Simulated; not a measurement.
**ZnSiP2: response to strain**

The reference is ZnSiP2 in the chalcopyrite structure (space group I-42d, No. 122).

```
ZnSiP2
1.0
   -2.70926     2.70926     5.26983
    2.70926    -2.70926     5.26983
    2.70926     2.70926    -5.26983
Zn Si P
2 2 4
Cartesian
  0.00000   0.00000   0.00000
  0.00000   2.70926   2.63491
  0.00000   0.00000   5.26983
  2.70926   0.00000   2.63491
  1.26079   1.35463   6.58728
  1.35463  -1.26079   3.95237
  1.44847   1.35463   1.31746
  1.35463   3.97006  -1.31746
```

Cartesian axes are those of the cell as printed.

Strains are applied to the cell and any free atomic positions relax; under biaxial strain the out-of-plane vector relaxes too.

Method: PBE/PAW, scalar-relativistic without spin-orbit coupling.

```json
[
 {"biaxial strain, plane normal [001], relaxed out of plane (%)": "-3", "out-of-plane strain (%)": "2.69"},
 {"biaxial strain, plane normal [001], relaxed out of plane (%)": "-2.25", "out-of-plane strain (%)": "2.03"},
 {"biaxial strain, plane normal [001], relaxed out of plane (%)": "-1.5", "out-of-plane strain (%)": "?"},
 {"biaxial strain, plane normal [001], relaxed out of plane (%)": "-0.75", "out-of-plane strain (%)": "0.69"},
 {"biaxial strain, plane normal [001], relaxed out of plane (%)": "0", "out-of-plane strain (%)": "0.00"}
]
```

Q: Fit ε⊥ = −νε + γε² (strains in %) to the rows shown and predict the withheld row.

A: Least squares on the printed values gives ν = 0.92 (the biaxial Poisson response) and γ = -0.009 (largest residual 0.00 %); this predicts 1.37 %, and the run gives 1.36 %, in agreement.

Whether these cells are dynamically stable was not tested.
